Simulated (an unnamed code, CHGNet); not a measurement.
SrSnO₃ (I4/mcm, No. 140, 10 atoms in the cell; start mp-12867; a measured phase of this formula has another space group): properties by level of theory

| level (code) | lattice constant a (Å) | c axis length (Å) |
|---|---|---|
| CHGNet-r²SCAN | 5.683 | 8.246 |
| PBEsol (unnamed code) | 5.661 | 8.243 |
| PBE-D4 (unnamed code) | ___ | 8.298 |
| r²SCAN (unnamed code) | 5.675 | 8.225 |
| r²SCAN-D4 (unnamed code) | 5.662 | ___ |

### Question
Fill in the missing entries.

### Answer

- PBE-D4 (unnamed code), lattice constant a (Å): 5.695
- r²SCAN-D4 (unnamed code), c axis length (Å): 8.213

Caveats: the relaxation could not lower the start's symmetry, so the cell can be a saddle point above a distorted one (CHGNet-r²SCAN, PBEsol, PBE-D4, r²SCAN, r²SCAN-D4). The unnamed code's density-functional and Hartree–Fock values are scalar-relativistic unless marked +SOC, with PAW data made under PBE.

Computed values are for the static lattice.

A start named mp-… is a Materials Project structure, which need not be a measured phase.
